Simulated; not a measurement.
# Gaps of 5 crystals under hydrostatic pressure

Cells relaxed with PBEsol to the stress (compression positive), bands by PBEsol, rigid bands (plane waves, PAW, scalar-relativistic). The ln V is that of the volume.

| Crystal | gap unloaded (eV) | tension (GPa) | ln V (%) | gap (eV) | compression (GPa) | ln V (%) | gap (eV) |
|---|---|---|---|---|---|---|---|
| zincblende GaN (F-43m) | 1.703 | -2.00 | 1.08 | 1.633 | 5.00 | -2.52 | 1.861 |
| wurtzite ZnS (P6_3mc) | 2.155 | -2.00 | 2.71 | 2.039 | 5.00 | -5.63 | 2.400 |
| LiNbO₃ (R-3c) | 2.553 | -2.00 | 1.36 | 2.508 | 5.00 | -3.05 | 2.650 |
| rocksalt MgO (Fm-3m) | 4.620 | -2.00 | 1.31 | 4.497 | 2.00 | -1.23 | 4.741 |
| rutile SiO₂ (P4_2/mnm) | 5.353 | -2.00 | 0.72 | 5.245 | 5.00 | -1.68 | 5.612 |

**Question.** Work out the change of the gap per unit ln V on each side. Which crystal answers most strongly to tension, and does the size follow the gap?

**Answer.** 
| Crystal | tension (eV) | compression (eV) |
|---|---|---|
| GaN (F-43m) | -6.5 | -6.3 |
| ZnS (P6_3mc) | -4.3 | -4.4 |
| LiNbO₃ (R-3c) | -3.3 | -3.2 |
| MgO (Fm-3m) | -9.4 | -9.8 |
| SiO₂ (P4_2/mnm) | -15 | -15 |

Strongest under tension, with those that 0.01 eV in the gaps can't tell from it: SiO₂ (P4_2/mnm). The rank correlation of the size under tension with the unloaded gap is 0.60. In 0 of 5 crystals the two values differ in sign, which marks a turning point of the gap near zero load.

Gaps are resolved to about 0.01 eV, and the values are means up to the load shown; the lowest valley can differ between crystals and loads. Every relaxation keeps its starting phase, so transitions and fracture can't show.

GaN (F-43m) is not the form stable at room temperature and pressure; it is a metastable, high-pressure, high- or low-temperature or hypothetical form. ZnS (P6_3mc) is not the form stable at room temperature and pressure; it is a metastable, high-pressure, high- or low-temperature or hypothetical form. LiNbO3 (R-3c) is not the form stable at room temperature and pressure; it is a metastable, high-pressure, high- or low-temperature or hypothetical form. SiO2 (P4_2/mnm) is not the form stable at room temperature and pressure; it is a metastable, high-pressure, high- or low-temperature or hypothetical form.
